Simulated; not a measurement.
Take Cd in the hcp (Mg type) structure (space group P6_3/mmc, No. 194; a = 3.029 Å, c = 5.759 Å; relaxed with 0.1 eV smearing) as the base. Axes: x lies along a and z along c of the hexagonal cell.

The values are results of plane-wave PAW DFT at the PBE level (unnamed code 420 eV), spin-orbit coupling left out, not measurements.

For the base:

```
Quantity                         Value
-----------------------------  -------
Shortest interatomic distance  3.029 Å
```

Modification: uniaxial strain ε_xx = +2.00 %, all other strain components held at zero, atoms relaxed at fixed cell.

Task: Estimate the effect on the shortest interatomic distance.

Result: The shortest interatomic distance rises by 0.0153 Å (3.029 Å → 3.045 Å).

Task: Estimate the effect on the energy relative to the base.

Result: The energy increases by 1.9 meV/atom.

Whether these cells are dynamically stable was not tested.
